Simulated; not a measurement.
Consider TaC in the rock salt structure (space group Fm-3m, No. 225; relaxed with 0.1 eV smearing).

```xyz
2
Lattice="0.0000 2.2312 2.2312 2.2312 0.0000 2.2312 2.2312 2.2312 0.0000" Properties=species:S:1:pos:R:3 pbc="T T T"
C      0.0000     0.0000     0.0000
Ta     2.2312     2.2312     2.2312
```

Cartesian axes are those of the cell as printed.

Level of theory: plane-wave PAW DFT at the r2SCAN level (unnamed code 500 eV), no spin-orbit coupling.

One change was made to it. Results:

```tsv
quantity	base	after
volume per atom	11.11 Å³	11.10 Å³
energy relative to the base (free energy F)	0 meV/atom	+12 meV/atom
```

Problem. Name the change that was made.
(A) isotropic strain +5.07 %
(B) tensor shear ε_xy = −0.62 %
(C) tensor shear ε_xy = −2.13 %

Solution. C, tensor shear ε_xy = −2.13 %. For comparison, the energy relative to the base in the other runs: tensor shear ε_xy = −0.62 % gives +1.0 meV/atom; isotropic strain +5.07 % gives +0.232 eV/atom.

Each relaxation kept the symmetry of its starting cell; stability was not tested.
